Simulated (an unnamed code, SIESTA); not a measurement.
TaCuS2 (P6_3mc, 8 atoms in the cell) computed with different codes at matched settings

Self-consistent single point.

```
TaCuS2
1.0
    3.37109     0.00000     0.00000
   -1.68555     2.91945     0.00000
    0.00000     0.00000    13.33130
Ta Cu S
2 2 4
Direct
  0.66667   0.33333   0.74602
  0.33333   0.66667   0.24602
  0.66667   0.33333   0.96382
  0.33333   0.66667   0.46382
  0.66667   0.33333   0.36637
  0.33333   0.66667   0.86637
  0.33333   0.66667   0.62979
  0.66667   0.33333   0.12979
```

Shared settings, as the unnamed code writes them: kpoints.mp_grid.grid = 8 8 2; magnetization.spin_orbit = true; scf.occupations.method = fermi_dirac; scf.occupations.width = 0.1 eV. Potentials and cutoffs stand in the table.

```csv
code,model,pressure without Pulay correction (GPa),largest force (eV/Å),cutoff
unnamed code,"PBEsol with spin-orbit coupling, PAW files made with PBE",-5.54,0.148,420 eV
SIESTA,"GGA PBEsol with spin-orbit coupling, numerical atomic orbitals TZP, PseudoDojo PBEsol fully relativistic norm-conserving potentials (rewritten from UPF to PSML)",–,0.254,grid 300 Ry
```

Size of the force on each atom (eV/Å): Sizes of forces hide their directions.

```tsv
code	Ta1	Ta2	Cu3	Cu4	S5	S6	S7	S8
unnamed code	0.042	0.042	0.055	0.055	0.051	0.051	0.148	0.148
SIESTA	0.084	0.084	0.004	0.004	0.167	0.167	0.254	0.254
```

A dash marks a value that a program does not give, or that is left out as unsure.

The spread over the programs that give each value: largest force within 0.106 eV/Å.

SIESTA uses small atom-centred bases, whose incompleteness enters pressures, forces and empty levels differently from a plane-wave cutoff.

The starting cell comes from a database of computed structures (which also holds hypothetical and non-ambient phases and stackings), without a prior relaxation at this level.

Keys are those of the unnamed code.
